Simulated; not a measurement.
Sc: response to strain

The parent structure is Sc in the hcp (Mg type) structure (space group P6_3/mmc, No. 194; a = 3.318 Å, c = 5.186 Å; relaxed with 0.1 eV smearing). Axes: x lies along a and z along c of the hexagonal cell.

Strains are applied to the cell and any free atomic positions relax.

Calculations: unnamed code, PBE, PAW, cutoff 420 eV, no spin-orbit coupling.

Notes on the quantities. energy relative to the base: free energy F.

| variant | energy relative to the base | volume per atom |
|---|---|---|
| base | 0 meV/atom | 24.72 Å³ |
| tensor shear ε_xz = +1.14 % | ? | 24.72 Å³ |
| tensor shear ε_xz = +1.43 % | ? | 24.72 Å³ |
| tensor shear ε_xz = +0.86 % | +0.7 meV/atom | 24.72 Å³ |
| tensor shear ε_xz = +0.57 % | +0.3 meV/atom | 24.72 Å³ |
| tensor shear ε_xz = +2.00 % | ? | 24.71 Å³ |
| tensor shear ε_xz = +1.71 % | ? | 24.71 Å³ |
| tensor shear ε_xz = +0.29 % | +0.1 meV/atom | 24.72 Å³ |

### Question
What belongs in the blanks?

### Answer

- tensor shear ε_xz = +1.14 %, energy relative to the base: +1.2 meV/atom
- tensor shear ε_xz = +1.43 %, energy relative to the base: +1.9 meV/atom
- tensor shear ε_xz = +2.00 %, energy relative to the base: +3.7 meV/atom
- tensor shear ε_xz = +1.71 %, energy relative to the base: +2.7 meV/atom

Whether these cells are dynamically stable was not tested. The final runs are not spin-polarised.
